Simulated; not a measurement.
Al (fcc), Σ19 (331) [1-10] symmetric tilt. One Mg atom replaces one Al atom in a bicrystal of 36 atoms (one solute to 36 Å² of one boundary, a high coverage); atoms relaxed, cell held. Energies count from the site farthest from both boundaries, which lies only 4.0 Å away; negative means that the solute is drawn to the site. The cell is neutral. k-points: Γ-centred 3×11×2 mesh; occupations: Fermi-Dirac, 0.10 eV; spin polarisation not allowed. Scalar-relativistic, no spin-orbit coupling.

Sites tried, by distance from the nearest boundary plane (Å): 0.00, 0.00, 1.31, 1.85.

### Question
Does Mg segregate by PBE run with an electronic-structure code, and with what energy at each site?

### Answer
0.00 Å: -0.22 eV; 0.00 Å: -0.22 eV; 1.31 Å: -1.80 eV; 1.85 Å: -0.21 eV. The most favoured site tried binds it by 1.80 eV.
